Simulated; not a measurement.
Band offsets of InP less GaAs at a (0001) junction, both in the wurtzite type (GaAs and InP held in this type, which need not be the stable form) on the lattice of GaAs, plain interfaces, from a 6/6 superlattice relaxed at PBE, where it has no gap. The axis is polar and the cell's two interfaces are unlike (In–As bonds at one, Ga–P bonds at the other), so a single junction of either kind can have another offset. Every level ran on that geometry; hybrids on coarser meshes.

Methods: PBE (plane waves to 420 eV, PAW); HSE06 (plane waves to 420 eV, PAW); HSE06 with spin-orbit coupling (plane waves to 420 eV, PAW). Geometries and values that name no level are of the first. Values not marked SOC have no spin–orbit coupling; PBE gaps are too small against experiment. Its k-point mesh 9×9×1, Fermi–Dirac width 0.01 eV. HSE06 ran on meshes of its own (6×6×3, 6×6×1); its edges and gaps are taken over the mesh and over extra points off it, mostly where PBE has its edges.

| level | valence offset (eV) | conduction offset (eV) | alignment |
|---|---|---|---|
| HSE06 | -0.12 | +0.12 | – |
| HSE06+SOC | -0.20 | +0.13 | type I |
